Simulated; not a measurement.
**SnTe, response to strain**

Base system: SnTe in the rock salt structure (space group Fm-3m, No. 225; a = 6.370 Å). Axes: x, y, z lie along the cube axes.

Strains are applied to the cell and any free atomic positions relax; under biaxial strain the out-of-plane vector relaxes too.

Calculations: r2SCAN, without spin-orbit coupling.

Notes on the quantities. pressure: mean of the normal stresses, compression positive; energy relative to the base: free energy F.

| change | pressure | band gap | energy relative to the base | shortest interatomic distance |
|---|---|---|---|---|
| base | 0.00 GPa | 0.13 eV | 0 meV/atom | 3.185 Å |
| biaxial strain +0.42 %, plane normal [111], relaxed out of plane | -0.19 GPa | 0.08 eV | +0.3 meV/atom | 3.190 Å |
| biaxial strain +0.83 %, plane normal [111], relaxed out of plane | -0.4 GPa | zero | +1.0 meV/atom | 3.194 Å |
| biaxial strain +1.25 %, plane normal [111], relaxed out of plane | -0.6 GPa | zero | +2.2 meV/atom | 3.199 Å |
| biaxial strain +1.67 %, plane normal [111], relaxed out of plane | -0.8 GPa | zero | +3.9 meV/atom | 3.204 Å |
| biaxial strain +2.08 %, plane normal [111], relaxed out of plane | ? | zero | ? | ? |
| biaxial strain +2.50 %, plane normal [111], relaxed out of plane | -1.1 GPa | zero | +8.5 meV/atom | 3.214 Å |

### Question
Some entries are withheld; estimate them.

### Answer

- biaxial strain +2.08 %, plane normal [111], relaxed out of plane, pressure: -0.9 GPa
- biaxial strain +2.08 %, plane normal [111], relaxed out of plane, energy relative to the base: +5.9 meV/atom
- biaxial strain +2.08 %, plane normal [111], relaxed out of plane, shortest interatomic distance: 3.209 Å

With Te present, leaving out spin-orbit coupling can change the band edges. Stability against distortions was not tested. All final runs are without spin polarisation. Gaps under 0.05 eV, about the width of the smearing, are given as zero. A zero or small gap of SnTe can be the functional's error rather than a property of the material.
